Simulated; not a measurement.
Start of a relaxation of Ni-slab on WS2 (a run towards one local minimum of the spacing) (WS2 trigonal-prismatic (1H); layers strained to one cell; started ferromagnetic):

```
CELL_PARAMETERS angstrom
      6.31872     0.00000     0.00000
     -3.15936     5.47217     0.00000
      0.00000     0.00000    30.06800
ATOMIC_POSITIONS crystal
  S  0.33333 0.16667 0.29932
  S  0.33333 0.66667 0.29932
  S  0.83333 0.16667 0.29932
  S  0.83333 0.66667 0.29932
  W  0.16667 0.33333 0.35154
  W  0.16667 0.83333 0.35154
  W  0.66667 0.33333 0.35154
  W  0.66667 0.83333 0.35154
  S  0.33333 0.16667 0.40375
  S  0.33333 0.66667 0.40375
  S  0.83333 0.16667 0.40375
  S  0.83333 0.66667 0.40375
  Ni 0.23810 0.04762 0.50020
  Ni 0.38095 0.47619 0.50020
  Ni 0.52381 0.90476 0.50020
  Ni 0.66667 0.33333 0.50020
  Ni 0.80952 0.76190 0.50020
  Ni 0.95238 0.19048 0.50020
  Ni 0.09524 0.61905 0.50020
  Ni 0.42857 0.28571 0.56702
  Ni 0.57143 0.71429 0.56702
  Ni 0.71429 0.14286 0.56702
  Ni 0.85714 0.57143 0.56702
  Ni 0.00000 0.00000 0.56702
  Ni 0.14286 0.42857 0.56702
  Ni 0.28571 0.85714 0.56702
  Ni 0.47619 0.09524 0.63384
  Ni 0.61905 0.52381 0.63384
  Ni 0.76191 0.95238 0.63384
  Ni 0.90476 0.38095 0.63384
  Ni 0.04762 0.80952 0.63384
  Ni 0.19048 0.23810 0.63384
  Ni 0.33333 0.66667 0.63384
  Ni 0.23810 0.04762 0.70066
  Ni 0.38095 0.47619 0.70066
  Ni 0.52381 0.90476 0.70066
  Ni 0.66667 0.33333 0.70066
  Ni 0.80952 0.76190 0.70066
  Ni 0.95238 0.19048 0.70066
  Ni 0.09524 0.61905 0.70066
```
Starting moments (μB, in the order of the record's atoms S S S S W W W W S S S S Ni Ni Ni Ni Ni Ni Ni Ni Ni Ni Ni Ni Ni Ni Ni Ni Ni Ni Ni Ni Ni Ni Ni Ni Ni Ni Ni Ni): 0.0 0.0 0.0 0.0 0.0 0.0 0.0 0.0 0.0 0.0 0.0 0.0 0.7 0.7 0.7 0.7 0.7 0.7 0.7 0.7 0.7 0.7 0.7 0.7 0.7 0.7 0.7 0.7 0.7 0.7 0.7 0.7 0.7 0.7 0.7 0.7 0.7 0.7 0.7 0.7.

Calculation: PBE+D3(BJ) (plane waves to 420 eV, PAW). No spin–orbit coupling. Its k-point mesh 6×6×1, Fermi–Dirac width 0.05 eV. A dipole correction is on.

Held fixed: the whole cell; x and y of atoms 27, 28, 29, 30, 31, 32, 33, 34, 35, 36, 37, 38, 39, 40 are held; free forces relaxed under 0.02 eV/Å.

Problem. What does it relax into, and how much energy is released?

Solution. The energy falls by 1.311 eV, and the end has space group P3, which the start had and the run cannot lower; the largest move of an atom within the cell is 0.568 Å (S10).

```
CELL_PARAMETERS angstrom
      6.31872     0.00000     0.00000
     -3.15936     5.47217     0.00000
      0.00000     0.00000    30.06800
ATOMIC_POSITIONS crystal
  S  0.33390 0.16622 0.31524
  S  0.33333 0.66667 0.31488
  S  0.83378 0.16768 0.31524
  S  0.83232 0.66610 0.31524
  W  0.16808 0.33505 0.36731
  W  0.16697 0.83192 0.36731
  W  0.66667 0.33333 0.36789
  W  0.66495 0.83303 0.36731
  S  0.32975 0.16267 0.42013
  S  0.33333 0.66667 0.42263
  S  0.83733 0.16709 0.42013
  S  0.83291 0.67025 0.42013
  Ni 0.24270 0.05599 0.48988
  Ni 0.38064 0.47893 0.49187
  Ni 0.52107 0.90171 0.49187
  Ni 0.66667 0.33333 0.49461
  Ni 0.81329 0.75730 0.48988
  Ni 0.94401 0.18671 0.48988
  Ni 0.09829 0.61936 0.49187
  Ni 0.42813 0.28712 0.56015
  Ni 0.57289 0.71416 0.55943
  Ni 0.71288 0.14100 0.56015
  Ni 0.85900 0.57187 0.56015
  Ni 0.00000 0.00000 0.55797
  Ni 0.14126 0.42711 0.55943
  Ni 0.28584 0.85874 0.55943
  Ni 0.47619 0.09524 0.62781
  Ni 0.61905 0.52381 0.62781
  Ni 0.76190 0.95238 0.62729
  Ni 0.90476 0.38095 0.62781
  Ni 0.04762 0.80952 0.62729
  Ni 0.19048 0.23810 0.62729
  Ni 0.33333 0.66667 0.62725
  Ni 0.23810 0.04762 0.69538
  Ni 0.38095 0.47619 0.69537
  Ni 0.52381 0.90476 0.69537
  Ni 0.66667 0.33333 0.69573
  Ni 0.80952 0.76190 0.69538
  Ni 0.95238 0.19048 0.69538
  Ni 0.09524 0.61905 0.69537
```
Starting moments (μB, in the order of the record's atoms S S S S W W W W S S S S Ni Ni Ni Ni Ni Ni Ni Ni Ni Ni Ni Ni Ni Ni Ni Ni Ni Ni Ni Ni Ni Ni Ni Ni Ni Ni Ni Ni): 0.0 0.0 0.0 0.0 0.0 0.0 0.0 0.0 0.0 0.0 0.0 0.0 0.7 0.7 0.7 0.7 0.7 0.7 0.7 0.7 0.7 0.7 0.7 0.7 0.7 0.7 0.7 0.7 0.7 0.7 0.7 0.7 0.7 0.7 0.7 0.7 0.7 0.7 0.7 0.7.
